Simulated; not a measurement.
The reference is BaZrO3 in the cubic perovskite structure (space group Pm-3m, No. 221; a = 4.227 Å). Axes: x, y, z lie along the cube axes.

Computed with DFT with PBE, PAW potentials and a 420 eV plane-wave cutoff, spin-orbit coupling left out.

Strains are applied to the cell and any free atomic positions relax; under biaxial strain the out-of-plane vector relaxes too.

One change was made to it. Results:

The volume per atom drops by 0.19 Å³ (15.11 Å³ → 14.92 Å³); the band gap drops by 0.03 eV (3.18 eV → 3.15 eV).

Name the change that was made.
A) biaxial strain −1.50 %, plane normal [111], relaxed out of plane
B) biaxial strain −1.00 %, plane normal [111], relaxed out of plane
C) biaxial strain −2.00 %, plane normal [111], relaxed out of plane

B, biaxial strain −1.00 %, plane normal [111], relaxed out of plane. For comparison, the volume per atom in the other runs: biaxial strain −1.50 %, plane normal [111], relaxed out of plane gives 14.82 Å³; biaxial strain −2.00 %, plane normal [111], relaxed out of plane gives 14.73 Å³.

Whether these cells are dynamically stable was not tested.
